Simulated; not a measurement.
Consider TiB$_{2}$ (space group P6/mmm, No. 191; a = 3.0174 Å, c = 3.1851 Å). Axes: x lies along a and z along c of the hexagonal cell.

Method: Kohn–Sham DFT with the PBEsol functional, run with PAW and 420 eV plane waves, without spin-orbit coupling.

Base values:

| Property | Result |
|---|---|
| Pressure | 0.0 GPa |
| Volume per atom | 8.37 Å³ |

One thing is altered: tensile biaxial strain of 0.50 % in the plane normal to [001], as in epitaxy on a mismatched substrate; the out-of-plane cell vector and the atoms relax.

### Question
What does the calculation give for the pressure and volume per atom after the change?

### Answer
The pressure (mean of the normal stresses, compression positive) goes from zero to -2.2 GPa; the volume per atom increases by 0.06 Å³ (8.37 Å³ → 8.43 Å³).

A case with no gap was solved on a k-mesh chosen for an insulator, which is coarse for it. Without a gap, meshes like the base's 13×13×10 leave anisotropic stresses uncertain by several tenths of a GPa, and small strain energies with them. No phonon test of stability was made. The final runs are not spin-polarised.
